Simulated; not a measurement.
Cubic perovskite BaZrO₃, treated with Hartree–Fock (PAW).

Numerical settings: plane-wave cutoff 460 eV, 6×6×6 k mesh, Fermi–Dirac smearing 0.01 eV, scalar-relativistic PAW data made under PBE.

The cell is scaled about its equilibrium volume:

```
V (Å³/atom)  P (GPa)  direct gap at Γ (eV)  smallest gap on the k mesh (eV)
-----------  -------  --------------------  -------------------------------
14.420          9.16                13.686                           13.317
14.805          3.94                13.608                           13.224
15.179         -0.49                13.527                           13.132
15.558         -4.45                13.442                           13.039
15.938         -7.92                13.353                           12.945
```

The fundamental gap (13.14 eV at the equilibrium volume, on the SCF mesh) lies elsewhere than Γ–Γ.

Measured, for comparison: band gap 5.3 eV (temperature not stated, not corrected to a static lattice, first of three measured values (5.3, 4.86, 4.8); as tabulated in Lindman et al. (2015), arXiv:1503.06612).

Note: the relaxation could not lower the start's symmetry, so the cell can be a saddle point above a distorted one.

Spin–orbit coupling is not included.
